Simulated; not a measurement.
## H-capped diamond nanowire along [100], 9 atoms a period besides the caps

Levels: PBE (plane waves to 420 eV, PAW); r2SCAN (plane waves to 500 eV, PAW); HSE06 run with an electronic-structure code. Unmarked values and the geometry are of the first. Mesh 1×1×10. No spin polarisation. One-dimensional cell, images about 11 Å apart. An idealised model, cut from the bulk lattice. It keeps the symmetry and period of its start, so it need not be a minimum against all distortions. HSE06 ran on a 1×1×5 mesh and at PBE's edge points. Buckling under compression is shut out by symmetry and the short period.

| Quantity | Result |
|---|---|
| period along the axis (21 atoms) | 3.741 Å |
| largest distance between nuclei across the axis | 5.01 Å |
| energy over the bulk C and H2 molecule | -371 meV per atom other than the caps |
| PBE gap | 4.49 eV, direct at Γ |
| electron mass along the axis (PBE) | 0.85 mₑ |
| hole mass along the axis (PBE) | 0.75 mₑ |
| valence and conduction edges under the vacuum level (PBE) | 5.51 and 1.02 eV |
| r2SCAN gap at this geometry | 5.14 eV |
| HSE06 gap at this geometry | 5.52 eV |
| axial stiffness dF/dε | 68 nN |

```
CELL_PARAMETERS angstrom
     16.00000     0.00000     0.00000
      0.00000    16.00000     0.00000
      0.00000     0.00000     3.74061
ATOMIC_POSITIONS crystal
  C  0.39029 0.50000 0.50000
  C  0.44520 0.44520 0.25609
  C  0.44520 0.55480 0.74391
  C  0.50000 0.39029 0.50000
  C  0.50000 0.50000 0.00000
  C  0.50000 0.60971 0.50000
  C  0.55480 0.44520 0.74391
  C  0.55480 0.55480 0.25609
  C  0.60971 0.50000 0.50000
  H  0.34876 0.45966 0.65874
  H  0.34876 0.54034 0.34126
  H  0.40417 0.40417 0.09915
  H  0.40417 0.59583 0.90085
  H  0.45966 0.34876 0.65874
  H  0.54034 0.34876 0.34126
  H  0.45966 0.65124 0.34126
  H  0.54034 0.65124 0.65874
  H  0.59583 0.40417 0.90085
  H  0.59583 0.59583 0.09915
  H  0.65124 0.45966 0.34126
  H  0.65124 0.54034 0.65874
```
